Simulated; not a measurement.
# Pressure series in SnTe

Consider SnTe in the rock salt structure (space group Fm-3m, No. 225).

```
SnTe
1.0
    0.00000     3.18483     3.18483
    3.18483     0.00000     3.18483
    3.18483     3.18483     0.00000
Te Sn
1 1
Direct
  0.00000   0.00000   0.00000
  0.50000   0.50000   0.50000
```

Cell and atoms are relaxed at each pressure.

Calculations: DFT with r2SCAN, PAW potentials and a 500 eV plane-wave cutoff, without spin-orbit coupling.

**Question.** Only one of these keeps a band gap. Which?
A) 22.5 GPa
B) −2 GPa
C) 9 GPa

**Answer.** B, −2 GPa. Computed: 22.5 GPa: zero; −2 GPa: 0.28 eV; 9 GPa: zero

With Te present, leaving out spin-orbit coupling can shift gaps and masses markedly. No symmetry-breaking start was tried, so stability is untested. The cell may lie outside the range where this phase exists. Whether a small gap is open or closed can change with the level of theory.
